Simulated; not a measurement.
Starting structure for a constructed model of the (0001) surface of hcp Ti, a pseudomorphic layer of Ag in the other hollow (bottom of the slab: a bare face, its two planes held).

```
CELL_PARAMETERS angstrom
      2.93864     0.00000     0.00000
     -1.46932     2.54493     0.00000
      0.00000     0.00000    30.50000
ATOMIC_POSITIONS crystal
  Ti 0.66667 0.33333 0.26547
  Ti 0.33333 0.66667 0.34172
  Ti 0.66667 0.33333 0.41798
  Ti 0.33333 0.66667 0.49423
  Ti 0.66667 0.33333 0.57048
  Ti 0.33333 0.66667 0.64674
  Ag 0.00000 0.00000 0.73453
```

All values below come from PBE (plane waves to 420 eV, PAW).

Set-up: 7 atoms, 14.3 Å thick at the start; mesh 15x15x1; 0.1 eV smearing; dipole correction on; 2 atoms held, the rest relaxed; held to the start's symmetry, so lower structures may exist; no spin, no spin-orbit, no U. Held atoms (counted from 1): 1, 2.

Q: Which atoms move most when this structure relaxes, how far, and what energy is gained?

A: the energy falls by 0.15 eV. In PBE it lies 0.02 eV a 1x1 cell over the lowest computed structure of the same composition (a pseudomorphic layer of Ag in the host's stacking). Moves over a fifth of the largest (Å, atoms counted from 1):

```csv
atom,Δx,Δy,Δz
Ag7,0.00,0.00,-0.37
```

Path of the relaxation:

```
step  E − E_final (eV)  largest force component (eV/Å)
----  ----------------  ------------------------------
1                0.152                           0.665
2                0.020                           0.228
3                0.003                           0.090
4                0.000                           0.018
5                0.000                           0.018
```
